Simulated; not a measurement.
The starting structures come from a database of crystals and need not be the phases stable at ambient conditions.

**Evanescent states of Bi2Te2Se (R-3m, not sure to be the ambient phase, 5 atoms a cell, 31.7 Å³ an atom, 2 GPa at this level) along the normal of (001)**

All values below come from r2SCAN (plane waves, PAW).

No gap correction and no spin-orbit coupling; mid-gap values are interpolated between computed energies.

Energies count from the valence-band top; κ is the least over a 12×12 mesh across the current.

| E (eV) | κ (1/Å) | where |
|---|---|---|
| 0.03 | 0.024 | Γ |
| 0.07 | 0.037 | Γ |
| 0.12 | 0.042 | Γ |
| 0.17 | 0.042 | Γ |
| 0.23 | 0.037 | Γ |
| 0.28 | 0.023 | Γ |

**Question.** How thick must the barrier be to attenuate the transmission by 10^8 when the electrodes' Fermi level lies at 0.07 eV, and what attenuation does that film give at 0.17 eV?

**Answer.** d = 8 ln 10 / (2 × 0.037) = 248.9 Å. At 0.17 eV it gives 8 × 0.042/0.037 = 9.1 decades.
